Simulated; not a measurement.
GaSe (P-6m2, No. 187) was calculated with PBE (plane waves, PAW).

Run with plane-wave cutoff 500 eV, 12×12×4 k mesh (along the axes of the cell as run), Fermi–Dirac smearing 0.05 eV, scalar-relativistic PAW data made under PBE.

Cell (relaxed at this level):

GaSe is taken in the hexagonal space group P-6m2 (No. 187), Pearson symbol hP8. Conventional cell: a = 3.815 Å, b = 3.815 Å, c = 18.153 Å, α = 90.00°, β = 90.00°, γ = 120.00°. Ga1 on 2g is coordinated by 3 Se at 2.495 Å (trigonal pyramidal). Ga2 on 2i is coordinated by 3 Se at 2.495 Å (trigonal pyramidal). Se1 on 2i sees 3 Ga at 2.495 Å (trigonal pyramidal). Se2 on 2h is surrounded by 3 Ga at 2.495 Å (trigonal pyramidal). (Neighbours: up to the widest gap in distance over summed covalent radii, below 1.35, at either atom; cation-cation and far metal-metal contacts left out.)

**Question.** What does this level give for the band gap?

**Answer.** 
band gap: 1.33 eV (on the SCF k mesh)

Note: the cell comes from a level without a dispersion term, which matters for the spacing of layers, chains or molecules; the volume lies 18 % above that of the published cell; the cell has widely spaced layers and the level no dispersion term, so their spacing and the moduli can rest on weak binding.

Spin–orbit coupling is not included.

The computed numbers hold no vibrational or temperature effects.
